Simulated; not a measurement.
A structure of (ZnS)4/(CdS)2 wurtzite (11-20) superlattice on ZnS (ZnS held in this type, which need not be the stable form) off equilibrium:

```xyz
24
Lattice="6.6598 0.0000 0.0000 0.0000 6.3057 0.0000 0.0000 0.0000 12.1347" Properties=species:S:1:pos:R:3 pbc="T T T"
Zn     0.0000     0.0000     0.0000
S      0.0000     2.3709     0.0000
Zn     4.4398     3.1528     0.0000
S      4.4398     5.5238     0.0000
Zn     3.3299     0.0000     1.9226
S      3.3299     2.3709     1.9226
Zn     1.1100     3.1528     1.9226
S      1.1100     5.5238     1.9226
Zn     0.0000     0.0000     3.8452
S      0.0000     2.3709     3.8452
Zn     4.4398     3.1528     3.8452
S      4.4398     5.5238     3.8452
Zn     3.3299     0.0000     5.7677
S      3.3299     2.3709     5.7677
Zn     1.1100     3.1528     5.7677
S      1.1100     5.5238     5.7677
Cd     0.0000     0.0000     7.8401
S      0.0000     2.3709     7.8401
Cd     4.4398     3.1528     7.8401
S      4.4398     5.5238     7.8401
Cd     3.3299     0.0000    10.0623
S      3.3299     2.3709    10.0623
Cd     1.1100     3.1528    10.0623
S      1.1100     5.5238    10.0623
```

All values below come from PBE (plane waves to 420 eV, PAW). No spin–orbit coupling. Its k-point mesh 4×4×2, Fermi–Dirac width 0.01 eV.

**Question.** What forces act on the atoms (eV/Å, in the order given), and what is the pressure?

**Answer.** 
| atom | Fx | Fy | Fz |
|---|---|---|---|
| Zn1 | 0.084 | -0.028 | -0.294 |
| S2 | -0.422 | -0.384 | 0.420 |
| Zn3 | -0.084 | -0.028 | -0.294 |
| S4 | 0.422 | -0.384 | 0.420 |
| Zn5 | -0.007 | 0.053 | -0.019 |
| S6 | -0.046 | -0.068 | -0.082 |
| Zn7 | 0.007 | 0.053 | -0.019 |
| S8 | 0.046 | -0.068 | -0.082 |
| Zn9 | -0.007 | 0.053 | 0.019 |
| S10 | -0.046 | -0.068 | 0.082 |
| Zn11 | 0.007 | 0.053 | 0.019 |
| S12 | 0.046 | -0.068 | 0.082 |
| Zn13 | 0.084 | -0.028 | 0.294 |
| S14 | -0.422 | -0.384 | -0.420 |
| Zn15 | -0.084 | -0.028 | 0.294 |
| S16 | 0.422 | -0.384 | -0.420 |
| Cd17 | 1.004 | -0.545 | 0.412 |
| S18 | 1.763 | 0.972 | -0.349 |
| Cd19 | -1.004 | -0.545 | 0.412 |
| S20 | -1.763 | 0.972 | -0.349 |
| Cd21 | 1.004 | -0.545 | -0.412 |
| S22 | 1.763 | 0.972 | 0.349 |
| Cd23 | -1.004 | -0.545 | -0.412 |
| S24 | -1.763 | 0.972 | 0.349 |

Pressure: 3.49 GPa.
